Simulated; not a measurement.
Run on Hg3Ge (P6_3/mmc, 8 atoms in the cell): zone-centre phonon calculation.

Method of the run: LDA (PW92), PAW files made with PBE (plane waves).

```
CELL_PARAMETERS angstrom
      6.47046     0.00000     0.00000
     -3.23523     5.60358     0.00000
      0.00000     0.00000     5.24724
ATOMIC_POSITIONS crystal
  Ge 0.66667 0.33333 0.25000
  Ge 0.33333 0.66667 0.75000
  Hg 0.33728 0.16864 0.75000
  Hg 0.66272 0.83136 0.25000
  Hg 0.16864 0.33728 0.25000
  Hg 0.83136 0.66272 0.75000
  Hg 0.83136 0.16864 0.75000
  Hg 0.16864 0.83136 0.25000
```

Reference input (self-consistent single point, DFT, LDA (PW92), plane waves, PAW files made with PBE): kpoints.mp_grid.grid = 3 3 4; hamiltonian.xc = lda; hamiltonian.pseudopotentials = {kind: paw} (the program's default PAW files); scf.occupations.method = gaussian; scf.occupations.width = 0.1 eV. This run's input differs from it in these lines:

```diff
@@ -22,6 +22,4 @@
   occupations: { method: gaussian, width: 0.1 }
-output:
-  forces: true
-  eigenvalues: true
-  stress: true
+phonons:
+  method: dfpt
```

Output, abridged:

```
SCF iter   1: F=—  HF=-89574.397203 eV  |F-HF|=—  |Δ(HF+E_count)|=         —  Δρ=2.73e-2  dr2=2.44e0  ethr=3.10e-3  ⟨swp⟩=5.8  Hψ=4401  notcnv=0  defer=9
all-band conjugate gradients solve this SCF's bands
preconditioner: auto → Kerker (q_TF=auto, 2.616 Å⁻¹)
SCF iter   2: F=—  HF=-89573.896320 eV  |F-HF|=—  |Δ(HF+E_count)|=   5.01e-1  Δρ=1.39e-2  dr2=6.61e-1  ethr=1.65e-3  ⟨swp⟩=2.0  Hψ=1642  notcnv=0  defer=110
   [... lines left out ...]
SCF iter  10: F=—  HF=-89573.701214 eV  |F-HF|=—  |Δ(HF+E_count)|=   2.83e-8  Δρ=9.72e-7  dr2=2.20e-9  ethr=4.44e-11  ⟨swp⟩=2.0  Hψ=1980  notcnv=0  defer=112
SCF iter  11: F=—  HF=-89573.701214 eV  |F-HF|=—  |Δ(HF+E_count)|=  1.46e-10  Δρ=2.60e-7  dr2=1.97e-10  ethr=1.49e-12  ⟨swp⟩=2.0  Hψ=1973  notcnv=0  defer=112
SCF iter  12: F=—  HF=-89573.701214 eV  |F-HF|=—  |Δ(HF+E_count)|=  5.82e-11  Δρ=7.31e-8  dr2=1.45e-11  ethr=1.00e-12  ⟨swp⟩=2.0  Hψ=1373  notcnv=0  defer=112
SCF iter  13: F=-89573.701214 eV  HF=-89573.701214 eV  |F-HF|=2.91e-11  |Δ(HF+E_count)|=  2.91e-11  Δρ=2.25e-8  dr2=8.97e-13  ethr=1.00e-12  ⟨swp⟩=11.4  Hψ=6254  notcnv=0
SCF 1 converged in 13 iterations: F = -89573.701214 eV  dr2 = 8.97e-13
DFPT response loops at q = (0, 0, 0) (fractional): preconditioner auto → Kerker (q_TF=auto, 2.616 Å⁻¹) (partly filled bands, converged f_vac=0.000) …
Free energy (F): -89573.701214 eV
Internal energy: -89573.682844 eV  (E = F + TS)
E sigma→0 (E₀):  -89573.692029 eV
Entropy (-TS):   -0.018369 eV (-2.296 meV/atom)
Fermi energy:    12.636289 eV
--- Phonons (Γ-DFPT): 4 representative perturbations + reference (Σ response iterations 21) ---
  ASR residual: 5.133e-5 → 0.000e0 eV/Å²; symmetrization residual: 1.263e-5 eV/Å²
  ASR residual per site (eV/Å²): 5.13e-5 5.13e-5 8.59e-6 8.59e-6 9.70e-6 9.70e-6 8.59e-6 8.59e-6
  Γ frequencies (cm⁻¹): -65.36 -65.36 -52.84 -52.84 -44.92 -37.31 -27.82 -25.28 -11.04 -11.04 0.00 0.00 0.00 19.92 19.92 43.11 43.11 46.31 46.31 48.89 48.89 61.18 67.88 72.74
  non-analytic LO–TO correction: not included (Born effective charges unavailable; polar crystals: no LO–TO splitting at Γ)
```

The run converged in 13 iterations. 

Summary of the result:
| Quantity | Value |
|---|---|
| Free energy E − TS (on the zero of these files) | -89573.7012 eV |
| Fermi level (on the code's own zero) | 12.64 eV |
| Zone-centre frequencies (cm⁻¹; negative means imaginary) | -65, -65, -53, -53, -45, -37, -28, -25, -11, -11, 0, 0, 0, 20, 20, 43, 43, 46, 46, 49, 49, 61, 68, 73 |

The starting cell comes from a database of computed structures (which also holds hypothetical and non-ambient phases and stackings), without a prior relaxation at this level. LDA finds this cell stretched (pressure about -6.2 GPa), so the ten imaginary modes show an instability of the cell as given, on a 3 × 3 × 4 mesh whose convergence wasn't tested. They don't tell whether the structure would be stable at its LDA volume.

Cost on one core of a shared machine: roughly 90 s.

Keys are those of the program.
